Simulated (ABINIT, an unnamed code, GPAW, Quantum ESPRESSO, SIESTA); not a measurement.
## Code comparison for Hf4AlSi (I422, 6 atoms in the cell)

Self-consistent single point, at a second geometry (lattice scaled by 0.98). First geometry:

```
CELL_PARAMETERS angstrom
     -3.32953     3.32953     2.60735
      3.32953    -3.32953     2.60735
      3.32953     3.32953    -2.60735
ATOMIC_POSITIONS crystal
  Hf 0.40414 0.90414 0.80828
  Hf 0.90414 0.09586 0.50000
  Hf 0.09586 0.59586 0.19172
  Hf 0.59586 0.40414 0.50000
  Al 0.50000 0.50000 0.00000
  Si 0.00000 0.00000 0.00000
```

Shared settings, as the unnamed code writes them: kpoints.mp_grid.grid = 6 6 6; scf.occupations.method = gaussian; scf.occupations.width = 0.1 eV. Potentials and cutoffs stand in the table.

```
code                                                                                                                                      model  ΔF from the first geometry (meV/atom)  pressure (GPa)  largest force (eV/Å)       cutoff
----------------  -----------------------------------------------------------------------------------------------------------------------------  -------------------------------------  --------------  --------------------  -----------
ABINIT                                                           PBEsol, norm-conserving pseudopotentials (PseudoDojo nc-sr-04 PBEsol standard)                                   15.0            6.54                 0.048        29 Ha
GPAW                                                                                      PBEsol, GPAW PAW datasets PBEsol (made by gpaw-setup)                                   17.5            6.97                 0.051       600 eV
Quantum ESPRESSO                                                          PBEsol, PseudoDojo standard norm-conserving (PBESOL) pseudopotentials                                   15.0            6.54                 0.048        60 Ry
unnamed                                                                                                         PBEsol, PAW files made with PBE                                   13.1            6.17                 0.055      default
SIESTA            GGA PBEsol, numerical atomic orbitals DZP, PseudoDojo PBEsol standard norm-conserving potentials (rewritten from UPF to PSML)                                    7.9            5.48                 0.130  grid 300 Ry
```

On the unnamed code's run: spin-orbit coupling is off.

The spread over the programs that give each value: ΔF from the first geometry within 9.6 meV/atom; pressure within 1.49 GPa; largest force within 0.082 eV/Å.

SIESTA uses small atom-centred bases, whose incompleteness enters pressures, forces and empty levels differently from a plane-wave cutoff. The unnamed code's pressure is given at a fixed set of plane waves, as the other plane-wave codes print theirs; with its correction for the finite basis it is 6.21 GPa. In the pressure, SIESTA (by 1.06) lies more than 1 GPa from the median of the plane-wave programs. SIESTA's largest force (0.130 eV/Å) is also well above those of the plane-wave programs (0.048 to 0.055 eV/Å).

The starting cell comes from a database of computed structures (which also holds hypothetical and non-ambient phases and stackings), without a prior relaxation at this level. For this run, on top of that: lattice scaled by 0.98.

Left out of this page: Elk (not drawn, or without a comparable value).

Keys are those of the unnamed code.
